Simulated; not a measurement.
Consider the following.

```
BeSe
1.0
    0.00000     2.54745     2.60673
    2.54745     0.00000     2.60673
    2.54745     2.54745     0.00000
Be Se
1 1
Direct
  0.00000   0.00000   0.00000
  0.25000   0.25000   0.25000
```

Calculation: r2SCAN with spin-orbit coupling, rigid bands (plane waves, PAW). Condition of this run: biaxial stress xx = yy = 2 GPa (compression positive) (the target of the relaxation). How the cell was made: cell and atoms relaxed with r2SCAN, then loaded as said.

**Question.** What conductivity effective mass do dilute holes have at 300 K?

**Answer.** 0.54 (x), 0.54 (y), 0.63 (z) mₑ.

**Question.** Predict the electron conductivity mass (n e² τ/σ) at 300 K, by direction if it differs.

**Answer.** 0.41 (x), 0.41 (y), 0.28 (z) mₑ.

**Question.** And the band gap?

**Answer.** 2.85 eV at this level; semilocal functionals usually fall short of the measured gap.

Rigid bands, one relaxation time for all states, no polarons.
